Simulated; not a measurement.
rock-salt BaO (0 0 1) on silicon (0 0 1) (film strained to the substrate, started from cuts of the bulks and a machine-learned relaxation; metallic at this level, with no gap by band count; slabs Si12 and Ba4O4, which can lie off the formulas)

A periodic stack without vacuum, rock-salt BaO (0 0 1) on silicon (0 0 1) (film strained to the substrate, started from cuts of the bulks and a machine-learned relaxation; metallic at this level, with no gap by band count; slabs Si12 and Ba4O4, which can lie off the formulas): substrate slab Si12, film Ba4O4, surface cells [[1, 0], [1, 1]] and [[1, 0], [1, 1]], film strained by -1.9 and -1.9 %, outermost planes Si/Si and BaO/BaO as cut, which need not be the usual terminations and can put a slab off its formula.

The start was prepared with a machine-learned potential, and the result is one local minimum, with the in-plane cell held and forces under 0.04 eV/Å; the film can end far from its bulk form.

Methods: PBE (plane waves to 420 eV, PAW); HSE06 (plane waves to 420 eV, PAW). Geometries and values that name no level are of the first. Spin–orbit coupling is left out; PBE gaps are too small against experiment. Its k-point mesh 6×6×1, Fermi–Dirac width 0.05 eV. HSE06 ran on meshes of its own (6×6×6, 3×3×3); its edges and gaps are taken over the mesh and over extra points off it, mostly where PBE has its edges.

interface area: 15.0 Å²
period: 29.25 Å
heights between the nearest atoms of the two slabs at the two interfaces: 1.69 and 3.04 Å
Ba–Si contacts across the interfaces within 1.22 times the sum of covalent radii: 8, mean 3.54 Å
O–Si contacts across the interfaces within 1.22 times the sum of covalent radii: 1, mean 1.72 Å
valence offset, film less substrate (PBE, at the middle of a substrate layer that carries a field): -0.31 eV
valence offset, film less substrate (HSE06 edges on the PBE line-up, at the middle of a substrate layer that carries a field): -0.92 eV
conduction offset (HSE06 edges on the PBE line-up, at the middle of a substrate layer that carries a field): +1.11 eV
spin-polarised check at this geometry: falls back to no moment
slope of the mean potential energy in the substrate: -6.3 MV/cm × e

```
CELL_PARAMETERS angstrom
      3.87043     0.00110     0.09548
     -0.00154     3.86721     0.07940
     -0.67509    -0.38787    29.23575
ATOMIC_POSITIONS crystal
  Si 0.00700 0.14598 0.11035
  Si 0.50749 0.15384 0.06386
  Si 0.50608 0.64043 0.20376
  Si 0.00660 0.64354 0.15728
  Si 0.00521 0.13486 0.29713
  Si 0.50575 0.13785 0.25044
  Si 0.50407 0.62995 0.39046
  Si 0.00464 0.63237 0.34384
  Si 0.00284 0.11623 0.48386
  Si 0.50340 0.12790 0.43720
  Si 0.50155 0.75284 0.57337
  Si 0.00224 0.61406 0.53142
  Ba 0.49942 0.68660 0.74697
  Ba 0.00090 0.19926 0.64191
  Ba 0.50006 0.64992 0.95993
  Ba 0.00005 0.17847 0.85102
  O  0.99845 0.18867 0.72731
  O  0.50097 0.67389 0.63128
  O  0.99901 0.22475 0.93518
  O  0.50036 0.67734 0.83170
```
